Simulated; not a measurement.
# Response to strain in MgB2

Take MgB2 (space group P6/mmm, No. 191; a = 3.0640 Å, c = 3.4977 Å; relaxed with 0.1 eV smearing) as the base. Axes: x lies along a and z along c of the hexagonal cell.

Strains are applied to the cell and any free atomic positions relax.

Computed with PBEsol (PAW, without spin-orbit coupling).

Notes on the quantities. energy relative to the base: free energy F.

| uniaxial strain ε_zz (%) | energy relative to the base (meV/atom) |
|---|---|
| -3 | 7.3 |
| -2.5 | 5.0 |
| -2 | ? |
| -1.5 | 1.8 |
| -1 | 0.8 |
| -0.5 | 0.2 |
| 0 | 0.0 |

Question: Fit ΔE = Aε² + Bε³ (ε in %) to the rows shown and predict the withheld row.

Answer: Least squares on the printed values gives A = 0.776 and B = -0.011 meV/atom (largest residual 0.0 meV/atom); this predicts 3.2 meV/atom, and the run gives 3.2 meV/atom, in agreement.

Stability against distortions was not tested. The final runs are not spin-polarised.
